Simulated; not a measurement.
Consider a 16-atom cell of (Al,Ti)N started in the rock salt structure, site fractions Al 0.625, Ti 0.375, short-range order -0.24 among the nearest mixed sites of the first mixed sublattice (0 is random, a negative value favours unlike neighbours), space group I4/mmm at the end, an ordered arrangement that its symmetry holds. Its start:

```xyz
16
Lattice="0.0000 4.1590 4.1590 4.1904 0.0000 4.1590 4.1904 4.1590 0.0000" Properties=species:S:1:pos:R:3 pbc="T T T"
Al     0.0006     0.0035    -0.0001
Al     2.0948     2.0756    -0.0022
Ti     2.0947     0.0031     2.0803
Al     4.1919     2.0794     2.0802
Al     0.0017     2.0794     2.0804
Ti     2.0947     4.1619     2.0798
Ti     2.0949     2.0765     4.1573
Al     4.1912     4.1626     4.1589
N      2.0954     2.0809     2.0109
N      4.1886     4.1539     2.0786
N      4.2486     2.0806     4.1599
N      6.2857     4.0900     4.1598
N      2.0954     4.2269     4.1598
N      4.1317     6.2396     4.1600
N      4.1886     4.1539     6.2374
N      6.2858     6.2399     6.3068
```

Computed with PBE (plane waves to 420 eV, PAW). Scalar-relativistic, without spin–orbit coupling; the runs are not spin-polarised. Its k-point mesh 5×5×5, Fermi–Dirac width 0.05 eV.

**Question.** Predict the alloy's volume and bond lengths.

**Answer.** volume per atom: 8.99 Å³
Al–N bonds (within 1.22 times the sum of covalent radii): 2.069 Å on average, from 2.017 to 2.089 (30)
N–Ti bonds (within 1.22 times the sum of covalent radii): 2.097 Å on average, from 2.076 to 2.133 (18)
structure type: still rock salt, slightly distorted, with six neighbours of the other kind (metal or N) around every atom
